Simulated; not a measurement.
A calculation on SiS2 (Ibam, No. 72) returned cohesive energy 4.46 eV/atom, band gap 2.61 eV.

**Question.** Which level of theory produced these numbers?
A. PBE0
B. PBE-D3(BJ)
C. HSE06
D. r²SCAN

**Answer.** B, PBE-D3(BJ)

The others give: HSE06 4.19 eV/atom, 4.26 eV; PBE0 4.19 eV/atom, 5.01 eV; r²SCAN 4.28 eV/atom, 3.30 eV.

Unless a cell is named, each level is at its own relaxed cell (HSE06 31.45, PBE-D3(BJ) 23.81, PBE0 31.55, r²SCAN 26.53 Å³/atom).

Density-functional gaps are differences of (generalised) Kohn–Sham levels.

The program's density-functional and Hartree–Fock values are scalar-relativistic unless marked +SOC, with PAW data made under PBE.
